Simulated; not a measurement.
Consider interstitial Rb in RbCl (Fm-3m), charge state +1. The step: a concerted move, in which Rb travels most; the atom moves 3.34 Å along (0.00, 0.00, 0.50) of the unit cell; the moving atom starts with neighbours 4 Cl at 2.99; 4 Rb at 3.44 Å and ends with 4 Cl at 2.99; 4 Rb at 3.44 Å. DFT values are from the program (plane-wave PAW, 420 eV unless said) in a cell of 64 host sites, spin-restricted, static, with no finite-size correction. The charge state is imposed; whether it is stable for some Fermi level was not computed. Sites that were not tried may lie lower. For the PBE band: the check of the saddle point's order was inconclusive, and it lies on a symmetry element of the cell, where a band can be held.

| Level | Forward barrier (eV) | Cost of the band or of the saddle's single point |
|---|---|---|
| CHGNet universal potential (has no charge state), its own band | 0.37 | - |
| PBE, the Γ point alone, band relaxed | 0.48 | very roughly 25 core-minutes |
| PBE, a 2×2×2 k-point mesh shifted by half a step, same geometries | 0.50 | very roughly 4 core-minutes |
| r2SCAN at 500 eV, the Γ point alone, same geometries | 0.51 | roughly 80 core-seconds |

The program is a code for electronic structure.
